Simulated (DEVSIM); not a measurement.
System: Ni/ZrO2/n-In0.53Ga0.47As capacitor, at 300 K.

| layer (left to right) | material | thickness (nm) | Nd (cm⁻³) |
|---|---|---|---|
| 1 | ZrO2 | 2.60 | - |
| 2 | In0.53Ga0.47As | 4800 | 1.4e16 |

Metal gate on the left, work function 5.1 eV. Fixed charge at the semiconductor interface 2.2e12 cm⁻² (in units of +e); no interface traps.

This is a model device: material constants are rounded textbook-type values typed into the input, and sizes, dopings and lifetimes were drawn at random. Values at 300 K.

```
parameter      ZrO2  In0.53Ga0.47As
-------------  ----  --------------
gap (eV)        5.7            0.74
affinity (eV)   2.6            4.51
permittivity     25            13.9
Nc (cm⁻³)         -          2.1e17
Nv (cm⁻³)         -          7.7e18
```

Simulated with DEVSIM: 1D Poisson equation in equilibrium, Boltzmann statistics, complete ionisation; no quantum confinement or tunnelling. Metal contacts follow the ideal Schottky-Mott rule: no Fermi-level pinning, no interface dipoles.

The interface trap density was swept, all else fixed.

| interface trap density (cm^-2 eV^-1) | threshold voltage (band bending 2φF) (V) | minimum of the low-frequency capacitance (μF/cm²) |
|---|---|---|
| 0 | -0.03 | 0.0607 |
| 1e10 | -0.03 | 0.0623 |
| 1e11 | -0.04 | 0.0765 |
| 3e11 | -0.04 | 0.108 |
| 1e12 | -0.04 | 0.216 |
| 2e12 | -0.05 | 0.365 |

From the first row to the last the threshold voltage (band bending 2φF) goes from -0.03 to -0.05. From the first row to the last the minimum of the low-frequency capacitance goes from 0.0607 to 0.365.
